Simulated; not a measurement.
The structure below was relaxed with r2SCAN/PAW, scalar-relativistic without spin-orbit coupling, at pressure −1 GPa.

```
TiC
1.0
    0.00000     2.16669     2.16669
    2.16669     0.00000     2.16669
    2.16669     2.16669     0.00000
C Ti
1 1
Direct
  0.00000   0.00000   0.00000
  0.50000   0.50000   0.50000
```

Find the space group and the Wyckoff positions.

Space group Fm-3m (No. 225); a = b = c = 4.333 Å, α = β = γ = 90.00°

| atom | site | symmetry | x | y | z |
|---|---|---|---|---|---|
| C | 4a | m-3m | 0.0000 | 0.0000 | 0.0000 |
| Ti | 4b | m-3m | 0.5000 | 0.5000 | 0.5000 |

Describe the coordination.

The crystal has 8 atoms in its conventional cell. Cell: a = b = c = 4.333 Å, α = β = γ = 90.00°. C has 6 Ti at 2.167 Å (octahedral). Ti is surrounded by 6 C at 2.167 Å and 12 Ti at 3.064 Å. (Neighbours: up to the widest gap in distance over summed covalent radii, below 1.35, at either atom; the Ti-Ti contacts are counted too.)

Load acts through the strain it causes; cell and atoms are relaxed under it. No phonon test of stability was made. All final runs are without spin polarisation. The cell was made from TiC in the rock salt structure (space group Fm-3m, No. 225) by this change: pressure −1 GPa.
